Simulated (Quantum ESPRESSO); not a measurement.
The steps of a band-structure calculation for a (001) slab of Se (cut from a parent of space group no. 152; 9 atoms in the cell) with Quantum ESPRESSO.

Level of theory: PBE, PSlibrary PAW (PBE) pseudopotentials (plane waves; Quantum ESPRESSO).

Step 1 (scf):

```fortran
&control
    calculation = 'scf',
    outdir = './tmp/',
    pseudo_dir = './',
    tprnfor = .true.,
    tstress = .true.,
/
&system
    ibrav = 0,
    nat = 9,
    ntyp = 1,
    ecutwfc = 30,
    ecutrho = 180,
    occupations = 'smearing',
    smearing = 'marzari-vanderbilt',
    degauss = 0.0036749,
/
&electrons
    conv_thr = 1e-8,
    mixing_beta = 0.4,
    mixing_mode = 'local-TF',
/
ATOMIC_SPECIES
Se    78.9710  Se.pbe-n-kjpaw_psl.1.0.0.UPF
ATOMIC_POSITIONS crystal
Se    0.2178900000    0.0000000000    0.2732540000
Se    0.0000000000    0.2178900000    0.3299400000
Se    0.7821100000    0.7821100000    0.3866270000
Se    0.2178900000    0.0000000000    0.4433130000
Se    0.0000000000    0.2178900000    0.5000000000
Se    0.7821100000    0.7821100000    0.5566870000
Se    0.2178900000    0.0000000000    0.6133730000
Se    0.0000000000    0.2178900000    0.6700600000
Se    0.7821100000    0.7821100000    0.7267460000
K_POINTS automatic
4 4 1  0 0 0
CELL_PARAMETERS angstrom
   4.5048201908    -0.0000001101     0.0000000000
  -2.2524101908     3.9012888899     0.0000000000
   0.0000000000     0.0000000000    29.2768000000
```

Step 2 (bands):

```fortran
&control
    calculation = 'bands',
    outdir = './tmp/',
    pseudo_dir = './',
    verbosity = 'high',
/
&system
    ibrav = 0,
    nat = 9,
    ntyp = 1,
    ecutwfc = 30,
    ecutrho = 180,
    occupations = 'smearing',
    smearing = 'marzari-vanderbilt',
    degauss = 0.0036749,
    nbnd = 37,
/
&electrons
    conv_thr = 1e-8,
    startingwfc = 'random',
    diago_thr_init = 1.0d-6,
    diagonalization = 'cg',
/
ATOMIC_SPECIES
Se    78.9710  Se.pbe-n-kjpaw_psl.1.0.0.UPF
ATOMIC_POSITIONS crystal
Se    0.2178900000    0.0000000000    0.2732540000
Se    0.0000000000    0.2178900000    0.3299400000
Se    0.7821100000    0.7821100000    0.3866270000
Se    0.2178900000    0.0000000000    0.4433130000
Se    0.0000000000    0.2178900000    0.5000000000
Se    0.7821100000    0.7821100000    0.5566870000
Se    0.2178900000    0.0000000000    0.6133730000
Se    0.0000000000    0.2178900000    0.6700600000
Se    0.7821100000    0.7821100000    0.7267460000
K_POINTS crystal_b
4
  0.00000000   0.00000000   0.00000000   8  ! G
  0.50000000   0.00000000   0.00000000   5  ! M
  0.33333333   0.33333333   0.00000000   9  ! K
  0.00000000   0.00000000   0.00000000   1  ! G
CELL_PARAMETERS angstrom
   4.5048201908    -0.0000001101     0.0000000000
  -2.2524101908     3.9012888899     0.0000000000
   0.0000000000     0.0000000000    29.2768000000
```

Step 3 (bands.x):

```fortran
&bands
    outdir = './tmp/',
    filband = 'bands.dat',
    lsym = .false.,
/
```

Output of bands (abridged):

```
     file Se.pbe-n-kjpaw_psl.1.0.0.UPF: wavefunction(s)  4S renormalized

     Atomic positions and unit cell read from directory:
     ./tmp/pwscf.save/

     Message from routine setup:
     using ibrav=0 with symmetry is DISCOURAGED, use correct ibrav instead
     G-vector sticks info
     --------------------
     sticks:   dense  smooth     PW     G-vecs:    dense   smooth      PW
   [... lines left out ...]
     unit-cell volume          =    3472.2083 (a.u.)^3
   [... lines left out ...]
   [... 20 lines left out ...]

     Dense  grid:   141645 G-vectors     FFT dimensions: (  40,  40, 240)

     Smooth grid:    77047 G-vectors     FFT dimensions: (  30,  30, 200)

     The potential is recalculated from file :
     ./tmp/pwscf.save/charge-density

     negative rho (up, down):  7.248E-04 0.000E+00

     Band Structure Calculation
     CG style diagonalization

     ethr =  1.00E-06,  avg # of iterations = 28.8

     End of band structure calculation

          k = 0.0000 0.0000 0.0000 (  9679 PWs)   bands (ev):

   -16.3744 -15.9729 -15.3813 -14.5575 -13.5782 -12.5979 -11.7109 -10.9580
   -10.5413  -5.5193  -5.0557  -4.6528  -4.4096  -4.4077  -4.2938  -4.1429
    -4.1157  -2.8455  -2.7680  -2.5765  -2.4472  -2.1727  -2.0079  -1.5650
    -1.3730  -1.3189  -0.8938  -0.8638   0.6269   0.6390   0.6740   0.9584
     1.0011   1.1356   1.4487   1.4878   4.2474

          k = 0.0625 0.0361 0.0000 (  9675 PWs)   bands (ev):

   -16.3626 -15.9617 -15.3731 -14.5499 -13.5737 -12.6035 -11.7165 -10.9732
   -10.5677  -5.5454  -5.0870  -4.7538  -4.5004  -4.3837  -4.3002  -4.1445
    -4.1144  -2.8263  -2.7536  -2.6117  -2.4613  -2.2392  -2.0087  -1.5961
    -1.3255  -1.2815  -0.8764  -0.8440   0.6594   0.6648   0.7624   0.9625
     1.0276   1.1826   1.4415   1.4938   4.2963

   [... 21 blocks of this kind left out ...]
```

Output of bands.x (abridged):

```
     Reading xml data from directory:

     ./tmp/pwscf.save/
     file Se.pbe-n-kjpaw_psl.1.0.0.UPF: wavefunction(s)  4S renormalized

     G-vector sticks info
     --------------------
     sticks:   dense  smooth     PW     G-vecs:    dense   smooth      PW
     Sum         913     595    187               141645    77047   12351

     negative rho (up, down):  7.248E-04 0.000E+00
     Reading collected, re-writing distributed wavefunctions
     high-symmetry point:  0.0000 0.0000 0.0000   x coordinate   0.0000
     high-symmetry point:  0.5000 0.2887 0.0000   x coordinate   0.5774
     high-symmetry point:  0.3333 0.5774 0.0000   x coordinate   0.9107
     high-symmetry point:  0.0000 0.0000 0.0000   x coordinate   1.5774

     Plottable bands (eV) written to file bands.dat.gnu
     Bands written to file bands.dat

   JOB DONE.
```

The starting cell comes from a database of computed structures (which also holds hypothetical and non-ambient phases and stackings), without a prior relaxation at this level. The slab is cut from that crystal, and its faces are unrelaxed. Spin polarisation is off, though cut faces can carry moments; the slab shows no gap.
